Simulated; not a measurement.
## Step by step: formation energy of AgI (zinc blende, F-43m) from the elements

This concerns the formation energy of AgI (zinc blende, F-43m) from the elements. Reaction: I (Cmce) + Ag (fcc) → AgI (zinc blende). The sign is products less reactants. The value is per atom of the solid.

AgI (zinc blende, F-43m), 2 atoms in the cell. Conventional cell: a = b = c = 6.4974 Å, α = β = γ = 90.00°.

The program with PAW potentials; structures come from PBE+D3(BJ) relaxations, nuclei static, no net charge. The program runs with its default PAW set. Other levels take these structures. The lattices are those relaxed with PBE+D3(BJ), so at other levels the solids can be strained, which adds to the spread. A dispersion term (D3(BJ), or D4 for r2SCAN) was computed beside these levels and is taken off wherever the name lacks it. The runs are scalar-relativistic, without spin-orbit coupling.

Total energies of the cells in eV, at zero smearing width. They compare only within one column; the weights balance every element.

```tsv
cell	atoms	weight	PBE	RPBE
AgI (zinc blende)	2	+4	-15103.98481	-15121.16154
I (Cmce)	4	−1	-30051.49484	-30087.79593
Ag (fcc)	1	−4	-7590.53832	-7598.49388
```

PBE: 4 × (-15103.98481) − (-30051.49484) − 4 × (-7590.53832) = -2.291 eV; dividing by 8 atoms gives -0.29 eV/atom.

RPBE: 4 × (-15121.16154) − (-30087.79593) − 4 × (-7598.49388) = -2.875 eV; dividing by 8 atoms gives -0.36 eV/atom.

What follows from the PBE value: A formula unit of AgI has 2 atoms, so it forms with -0.2864 × 2 = -0.573 eV, or -55.3 kJ/mol at 96.485 kJ/mol per eV.
